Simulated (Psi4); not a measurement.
Psi4 1.11, B3LYP/cc-pvtz: O=C1CC[SiH2][C@H]1[SiH2][SiH3], 20 atoms. The geometry is a generated start, not checked to be a minimum at this level.

```yaml
task: energy
method: b3lyp
basis: cc-pvtz
scf_type: df (default)
guess: auto, which took SAD (default)
diis_max_vecs: 10 (default)
scf_initial_accelerator: adiis (default)
e_convergence: 1e-06 (default)
d_convergence: 1e-06 (default)
dft_radial_points: 75 (default)
dft_spherical_points: 302 (default)
basis_functions: 420
grid_points: 421194
```

On 4 threads. Build: conda-forge: OpenMP (LLVM), MKL, Libint2. Single runs; times are not shown.

Values of memory tried: 8 GB, 4 GB, 2 GB, 1 GB, 0.5 GB, 0.3 GB.

### Question
Which of these memory settings still run, and by which path?

### Answer
It runs down to 0.3 GB, the lowest tried, with the same result. At 8 GB: SCF: fitted integrals in core. From 1 GB down: SCF: fitted integrals on disk.

| memory | path | peak memory |
|---|---|---|
| 8 GB | SCF: fitted integrals in core | 4.9 GiB |
| 4 GB | SCF: fitted integrals in core | 2.9 GiB |
| 2 GB | SCF: fitted integrals in core | 1.9 GiB |
| 1 GB | SCF: fitted integrals on disk | 1.3 GiB |
| 0.5 GB | SCF: fitted integrals on disk | 0.92 GiB |
| 0.3 GB | SCF: fitted integrals on disk | 0.80 GiB |

Peak memory is the kernel's count for the largest process, libraries included and scratch files not. The peak passes the setting at 2 GB, 1 GB, 0.5 GB, 0.3 GB: it is no hard cap.
